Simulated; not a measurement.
# Evanescent states of RbCl (Fm-3m, rock salt, 2 atoms a cell, 36.2 Å³ an atom) along the normal of (001)

The numbers are results of r2SCAN (plane waves, PAW), not measurements.

The gap is the functional's own, uncorrected, and κ follows it; spin-orbit coupling is left out. Mid-gap means the computed energy nearest the middle.

Energies count from the valence-band top; κ is the least over a 6×6 mesh across the current.

```csv
E (eV),κ (1/Å),where
0.13,0.150,Γ
0.39,0.238,Γ
0.65,0.286,Γ
0.91,0.318,Γ
1.17,0.341,Γ
1.43,0.357,Γ
1.69,0.368,Γ
1.95,0.376,Γ
2.21,0.380,Γ
2.47,0.382,Γ
2.73,0.381,Γ
2.99,0.378,Γ
3.25,0.372,Γ
3.51,0.363,Γ
3.77,0.352,Γ
4.03,0.337,Γ
4.29,0.317,Γ
4.55,0.293,Γ
4.81,0.261,Γ
5.07,0.218,Γ
5.33,0.152,Γ
```

How thick must the barrier be to attenuate the transmission by 10^6 when the electrodes' Fermi level lies at 0.91 eV, and what attenuation does that film give at 4.29 eV?

d = 6 ln 10 / (2 × 0.318) = 21.7 Å. At 4.29 eV it gives 6 × 0.317/0.318 = 6.0 decades.
